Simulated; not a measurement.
Si on the (0001) surface of wurtzite GaN (2x2 Ga adatom at T4; a constructed slab, bottom: 3 H on 4 bottom sites), one in a cell of 36 Å², energies for each. Energies are against an atom in bulk silicon (not a free atom, so positive values can still mean binding), without zero-point or thermal terms; each row is named by its start (#2, #3: further inequivalent places of a kind).

Host crystal: wurtzite GaN, with a band gap (PBE, scalar-relativistic without spin-orbit coupling).

The numbers are results of PBE (plane waves to 420 eV, PAW), not measurements.

Problem. Which site binds most strongly?
A. hollow Ga-Ga-Ga
B. over Ga at depth 1.7 Å #2
C. over Ga at depth 1.7 Å
D. top Ga

Solution. A, hollow Ga-Ga-Ga. Adsorption energies: hollow Ga-Ga-Ga 0.80 eV; over Ga at depth 1.7 Å #2 0.95 eV; over Ga at depth 1.7 Å 0.95 eV; top Ga 2.41 eV.
